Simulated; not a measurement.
A zone-centre phonon calculation of ScF3 (R32, 4 atoms in the cell) with the program.

Level of theory: LDA (PW92), default PAW files made with PBE (plane waves).

```
CELL_PARAMETERS angstrom
      2.86541     1.65434     2.33814
     -2.86541     1.65434     2.33814
      0.00000    -3.30869     2.33814
ATOMIC_POSITIONS crystal
  Sc 0.00000 0.00000 0.00000
  F  0.50000 0.00193 0.99807
  F  0.99807 0.50000 0.00193
  F  0.00193 0.99807 0.50000
```

Reference input (self-consistent single point, DFT, LDA (PW92), plane waves, default PAW files made with PBE): basis.ecutwfc = 420 eV; kpoints.mp_grid.grid = 6 6 6; hamiltonian.xc = lda; hamiltonian.pseudopotentials = {kind: paw} (the program's default PAW files); scf.occupations.method = fixed. This run's input differs from it in these lines:

Input:
```diff
@@ -14,3 +14,3 @@
   mp_grid:
-    grid: [6, 6, 6]
+    grid: [4, 4, 4]
 hamiltonian:
@@ -22,6 +22,6 @@
     method: fixed
-output:
-  forces: true
-  eigenvalues: true
-  stress: true
+phonons:
+  method: dfpt
+  dielectric: true
+  rigid_motions: translations
```

Output (repeated stretches shortened):

```
SCF iter   1: F=—  HF=-4477.774632 eV  |F-HF|=—  |Δ(HF+E_count)|=         —  Δρ=1.78e-2  dr2=1.53e-1  ethr=1.77e-3  ⟨swp⟩=3.5  Hψ=2989  notcnv=0  defer=42
all-band conjugate gradients solve this SCF's bands
preconditioner: auto → Resta (q_TF=auto, 2.415 Å⁻¹)
SCF iter   2: F=—  HF=-4477.736286 eV  |F-HF|=—  |Δ(HF+E_count)|=   3.83e-2  Δρ=6.00e-3  dr2=9.94e-3  ethr=4.77e-4  ⟨swp⟩=2.1  Hψ=1424  notcnv=0  defer=54
   [... lines left out ...]
SCF iter   6: F=—  HF=-4477.733011 eV  |F-HF|=—  |Δ(HF+E_count)|=   3.57e-6  Δρ=1.14e-5  dr2=1.26e-7  ethr=4.38e-9  ⟨swp⟩=2.2  Hψ=981  notcnv=0
SCF iter   7: F=—  HF=-4477.733011 eV  |F-HF|=—  |Δ(HF+E_count)|=   1.68e-7  Δρ=2.76e-6  dr2=6.40e-9  ethr=3.93e-10  ⟨swp⟩=2.6  Hψ=1196  notcnv=0
SCF iter   8: F=—  HF=-4477.733011 eV  |F-HF|=—  |Δ(HF+E_count)|=   2.01e-8  Δρ=4.37e-7  dr2=1.03e-10  ethr=1.00e-12  ⟨swp⟩=6.4  Hψ=4382  notcnv=0
SCF iter   9: F=-4477.733011 eV  HF=-4477.733011 eV  |F-HF|=0.00e0  |Δ(HF+E_count)|=  1.09e-10  Δρ=4.75e-8  dr2=1.15e-12  ethr=1.00e-12  ⟨swp⟩=5.6  Hψ=3037  notcnv=0
SCF 1 converged in 9 iterations: F = -4477.733011 eV  dr2 = 1.15e-12
DFPT response loops at Γ: preconditioner auto → none (the input reference at scf.mixing.eps_inf says where Resta's filter doesn't serve); β = 0.50 …
── the response to a field inside a basis, on 6×6×6 k-points: an SCF that follows is theirs, and a resumed run solves both again ──
Crystal: 4 atoms, lattice volume = 66.502 Å³
Bands: 17, of which v1, the nominal top of the filled ones, is band 16 counted from 1 (15 counted from 0)
k-points: 28 of 216 (time reversal used)
Initial density: handed on by an earlier stage of this run
Initial wavefunctions: pseudopotential atomic-orbital guess (no wavefunctions were taken with the density)
Eigensolver: Dense (28 Hₖ)
   [... lines left out ...]
Free energy (F): -4477.733011 eV
Fermi energy:    -0.831160 eV
   [... lines left out ...]
        145.08      1             0.0000
   [... 6 lines left out ...]
  optical modes at Γ + LO–TO along q̂ = [0.0000, 0.0000, 1.0000]:
      ω (cm⁻¹)  modes    IR ((D/Å)²/amu)
        144.79      2             0.0000
        145.08      1             0.0000
        204.81      2             9.7591
        254.64      1             0.4613
        396.15      2            25.9874
        622.13      1            17.3912
```

The run's two self-consistent cycles took 13 iterations in all, 9 of them in the first.

Summary of the result:
Free energy E − TS (on the zero of these files): -4477.7330 eV
Top of the valence band (on the code's own zero): -0.83 eV
Gap on the k-point mesh: 6.06 eV
Zone-centre frequencies (cm⁻¹; negative means imaginary): 0, 0, 0, 145, 145, 145, 205, 205, 205, 396, 396, 396
ε∞, with the response to the field solved on 6×6×6 k-points rather than the ground state's 4×4×4 (xx, yy, zz): 2.26, 2.26, 2.26
Born charges from the same field response (mean of the diagonal, e): Sc 3.97, F -1.32, F -1.32, F -1.32

The starting cell comes from a database of computed structures (which also holds hypothetical and non-ambient phases and stackings), without a prior relaxation at this level. Its lattice was rescaled by up to half a per cent. The frequencies listed for the zone centre hold no LO-TO term.

Cost on one core of a shared machine: roughly 60 s.
